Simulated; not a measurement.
DFT, PBE, plane waves, the program's default PAW files: Pt(111) slab of 6 layers, 1x1, atoms displaced (Pt6), unrelaxed, 6 atoms. Basis and mesh were picked for this test and aren't claimed converged.

```json
{
  "cell": "2.77, 2.77, 31.33 Å; 90, 90, 60°",
  "distance_to_the_nearest_atom": "2.71 to 2.73 Å",
  "task": "single point",
  "k mesh": "10×10×1",
  "hamiltonian.xc": "pbe",
  "kind_of_files": "paw",
  "scf.occupations.method": "gaussian",
  "scf.occupations.width": "0.2 eV",
  "scf.initial_density.chi_scale": "0.1",
  "output.forces": "true",
  "binding of workers (--pin)": "off",
  "k-point pools (--kpoint-pools)": "1",
  "memory maximum (--max-ram)": "8GiB",
  "accuracy": "medium (default)",
  "basis.precision": "auto (default)",
  "basis.xc_grid": "2 (default)",
  "scf.eigensolver.kind": "auto (default)",
  "scf.convergence.dr2_threshold": "1e-07 (default)",
  "scf.lower_state_search": "light (default)",
  "k-points after symmetry": "52",
  "bands_at_the_start": "65",
  "electrons": "108",
  "plane waves at Γ": "4125",
  "cutoff (eV)": "420",
  "FFT grid": "20×20×216",
  "symmetry_operations": "1"
}
```

Settings of this run: scf.mixing.algorithm = broyden, scf.mixing.preconditioner = none, scf.algorithm = auto; 4 threads.

| iteration | dr2 (eV) | Hψ |
|---|---|---|
| 1 | 1.09e1 | 13630 |
| 2 | 1.51e3 | 11043 |
| 3 | 1.62e2 | 7727 |
| 4 | 9.58e2 | 6015 |
| 5 | 1.34e2 | 6285 |
| 6 | 2.55e1 | 5803 |
| 7 | 1.75e1 | 4001 |
| 8 | 3.93e0 | 3417 |
| 9 | 1.92e-1 | 3718 |
| 10 | 8.31e-2 | 4355 |
| 11 | 1.85e-1 | 3294 |
| 12 | 7.38e-2 | 3183 |
| 13 | 8.70e-3 | 3202 |
| 14 | 3.21e-4 | 3401 |
| 15 | 2.63e-4 | 3804 |
| 16 | 8.06e-5 | 3195 |
| 17 | 4.37e-5 | 3303 |
| 18 | 2.08e-6 | 3209 |
| 19 | 6.72e-7 | 4662 |
| 20 | 2.58e-6 | 3887 |
| 21 | 3.70e-7 | 3322 |
| 22 | 6.21e-8 | 12244 |

It converged after 22 SCF iterations.

**Question.** The cycle is slow. Which setting should be changed?

**Answer.** Of the three single changes tried, only this one shortens the cycle: scf.mixing.preconditioner = auto (default) (10 SCF iterations), all else kept. The other changes of this size gave: scf.mixing.algorithm = auto (default) (32); scf.mixing.preconditioner = kerker (36). In that run the program took: scf.mixing.preconditioner LDOS, scf.eigensolver.kind band_cg, --slots 4. The change moves the result by: energy under 0.001 meV/atom, forces (largest component) 0.042 meV/Å. Counts are of single runs.

Keys are those of the program.
